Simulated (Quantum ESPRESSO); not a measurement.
Input and output of a self-consistent single point for NiSi₂ (P1, 6 atoms in the cell) (Quantum ESPRESSO).

Computed with PBE, PSlibrary PAW (PBE) pseudopotentials (plane waves; Quantum ESPRESSO).

The change in words: 1 x 2 x 1 supercell, mesh divided and rounded up; K_POINTS: automatic 7 7 7 0 0 0 → automatic 7 4 7 0 0 0. Reference geometry:
```yaml
crystal:
  lattice:
    - [0.00000, 2.70500, 2.70500]
    - [2.70500, 0.00000, 2.70500]
    - [2.70500, 2.70500, 0.00000]
  atoms:
    - { symbol: Si, position: [0.24518, 0.25680, 0.24752] }
    - { symbol: Si, position: [0.75320, 0.74833, 0.74588] }
    - { symbol: Ni, position: [0.00161, 0.99487, 0.00660] }
```

Reference input (self-consistent single point, DFT, PBE, plane waves, PSlibrary PAW (PBE) pseudopotentials): ecutwfc = 50 Ry; ecutrho = 300 Ry; occupations = smearing; smearing = mp; degauss = 0.0073499 Ry; potentials = {Si: Si.pbe-n-kjpaw_psl.1.0.0.UPF, Ni: Ni.pbe-n-kjpaw_psl.1.0.0.UPF}; K_POINTS = automatic 7 7 7 0 0 0; conv_thr = 1e-09 Ry. This run's input differs from it in these lines:

```diff
@@ -10,3 +10,3 @@
    ibrav = 0
-   nat = 3
+   nat = 6
    ntyp = 2
@@ -26,9 +26,12 @@
 Si    1.36418289    1.33276703    1.35785049
+Si    4.06918289    1.33276703    4.06285049
 Si    4.04183805    4.05501951    4.06165217
-Ni    0.00397905    0.02221346   -0.00950267
+Si    6.74683805    4.05501951    6.76665217
+Ni    0.00397635    0.02221346   -0.00950537
+Ni    2.70897635    0.02221346    2.69549463
 K_POINTS automatic
-7 7 7  0 0 0
+7 4 7  0 0 0
 CELL_PARAMETERS angstrom
    0.00000000     2.70500000     2.70500000
-   2.70500000     0.00000000     2.70500000
+   5.41000000     0.00000000     5.41000000
    2.70500000     2.70500000     0.00000000
```

The program printed (abridged):

```
     Self-consistent Calculation

     iteration #  1     ecut=    50.00 Ry     beta= 0.70

     total energy              =    -557.91580355 Ry
     estimated scf accuracy    <       0.78218637 Ry

     iteration #  2     ecut=    50.00 Ry     beta= 0.70

     total energy              =    -556.29698550 Ry
     estimated scf accuracy    <      22.82924428 Ry

     iteration #  3     ecut=    50.00 Ry     beta= 0.70

     total energy              =    -558.46100401 Ry
     estimated scf accuracy    <       0.01810558 Ry

   [... 10 blocks of this kind left out ...]

     iteration # 14     ecut=    50.00 Ry     beta= 0.70

     total energy              =    -558.47338615 Ry
     estimated scf accuracy    <       0.00000002 Ry

     iteration # 15     ecut=    50.00 Ry     beta= 0.70
     End of self-consistent calculation

     Number of k-points >= 100: set verbosity='high' to print the bands.

     the Fermi energy is    11.9407 ev

!    total energy              =    -558.47338615 Ry
     estimated scf accuracy    <          5.8E-10 Ry
     smearing contrib. (-TS)   =       0.00004596 Ry
     internal energy E=F+TS    =    -558.47343211 Ry

     convergence has been achieved in  15 iterations

     Forces acting on atoms (cartesian axes, Ry/au):

     atom    1 type  1   force =    -0.00546774    0.01073121   -0.00337346
     atom    2 type  1   force =    -0.00546629    0.01072972   -0.00337199
     atom    3 type  1   force =     0.00769139    0.00300131   -0.00298668
     atom    4 type  1   force =     0.00769311    0.00299970   -0.00298504
   [... lines left out ...]

     Total force =     0.030575     Total SCF correction =     0.000032

          total   stress  (Ry/bohr**3)                   (kbar)     P=       23.74
   0.00016418   0.00000261   0.00002960           24.15        0.38        4.35
   0.00000261   0.00015831  -0.00005623            0.38       23.29       -8.27
   0.00002960  -0.00005623   0.00016171            4.35       -8.27       23.79

   JOB DONE.
```

The run converged in 15 iterations. Against the reference run the free energy goes up by 1.7 meV/atom, the pressure goes from 2.50 to 2.37 GPa and the largest force hardly changes (0.392 to 0.393 eV/Å). Both cells describe the same crystal, so these shifts are no physical effect of the supercell: they come mainly from the k-mesh, as 4 divisions along the doubled axis don't match 7 along the single one. The full log also holds: “c_bands:  2 eigenvalues not converged”.

The starting cell has typed, rounded lattice constants, without a prior relaxation at this level. Its atoms were displaced at random from the sites of space group no. 225. Spin polarisation is off.

Cost on one core of a shared machine: roughly 10 min.
